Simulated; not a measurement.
Polymorphs of Si, r2SCAN with spin-orbit coupling, rigid bands run with an electronic-structure code; geometry: cell and atoms relaxed with r2SCAN.
- Fd-3m, primitive cell of 2: a = b = c = 3.850 Å, α = β = γ = 60.00°
- P6_3/mmc, primitive cell of 4: a = 3.8323 Å, b = 3.8323 Å, c = 6.3408 Å, α = 90.00°, β = 90.00°, γ = 120.00°

| Space group | volume per atom (Å³) | band gap | electron conductivity mass | hole conductivity mass | Seebeck coefficient, n-type 1e19 cm⁻³ |
|---|---|---|---|---|---|
| Fd-3m | 20.2 | 0.76 eV | 0.28 mₑ | 0.35 mₑ | -308 μV/K |
| P6_3/mmc | 20.2 | 0.59 eV | ___ | 0.43 mₑ | ___ |

### Question
What belongs in the gaps?

### Answer

- P6_3/mmc, electron conductivity mass: 0.28 mₑ
- P6_3/mmc, Seebeck coefficient, n-type 1e19 cm⁻³: -305 μV/K

Masses are for dilute carriers at 300 K, harmonic means over directions unless an axis is named. Seebeck coefficients are for the stated density at 300 K, with one relaxation time for all states and whether or not that doping can be reached.

Si (P6_3/mmc) is not the form stable at room temperature and pressure; it is a metastable, high-pressure, high- or low-temperature or hypothetical form.
